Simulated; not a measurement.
```yaml
crystal:
  lattice:
    - [3.44789, 0.00000, 0.00000]
    - [-1.72395, 2.98596, 0.00000]
    - [0.00000, 0.00000, 24.24047]
  atoms:
    - { symbol: Be, position: [0.00000, 0.00000, 0.99472] }
    - { symbol: S, position: [0.00000, 0.00000, 0.08075] }
    - { symbol: Be, position: [0.33333, 0.66667, 0.10949] }
    - { symbol: S, position: [0.33333, 0.66667, 0.19668] }
    - { symbol: Be, position: [0.66667, 0.33333, 0.22570] }
    - { symbol: S, position: [0.66667, 0.33333, 0.31290] }
    - { symbol: Be, position: [0.00000, 0.00000, 0.34171] }
    - { symbol: S, position: [0.00000, 0.00000, 0.42835] }
    - { symbol: Zn, position: [0.33333, 0.66667, 0.47168] }
    - { symbol: O, position: [0.33333, 0.66667, 0.55333] }
    - { symbol: Zn, position: [0.66667, 0.33333, 0.57730] }
    - { symbol: O, position: [0.66667, 0.33333, 0.65935] }
    - { symbol: Zn, position: [0.00000, 0.00000, 0.68317] }
    - { symbol: O, position: [0.00000, 0.00000, 0.76536] }
    - { symbol: Zn, position: [0.33333, 0.66667, 0.78891] }
    - { symbol: O, position: [0.33333, 0.66667, 0.87124] }
    - { symbol: Zn, position: [0.66667, 0.33333, 0.89489] }
    - { symbol: O, position: [0.66667, 0.33333, 0.97751] }
```

The numbers are results of PBE (plane waves to 420 eV, PAW), not measurements. No spin–orbit coupling; PBE gaps are too small against experiment. Its k-point mesh 9×9×1, Fermi–Dirac width 0.01 eV.

**Question.** This cell holds two materials in layers. Name them, and give its gap.

**Answer.** A (111) superlattice of 4 double layers of BeS and 5 of ZnO (both in the zinc blende type), in-plane lattice that of BeS; the cell holds Be4S4Zn5O5 (ZnO held in this type, which need not be the stable form).
```
Property                                                                                Value
----------------------------------------------------------------------  ---------------------
strain of bulk ZnO held on this lattice, in plane and along the normal  +5.58 %, then -4.06 %
PBE gap of the superlattice over the mesh and listed points off it              under 0.05 eV
slope of the mean potential energy in BeS                                      -0.7 MV/cm × e
slope of the mean potential energy in ZnO                                      +4.9 MV/cm × e
```
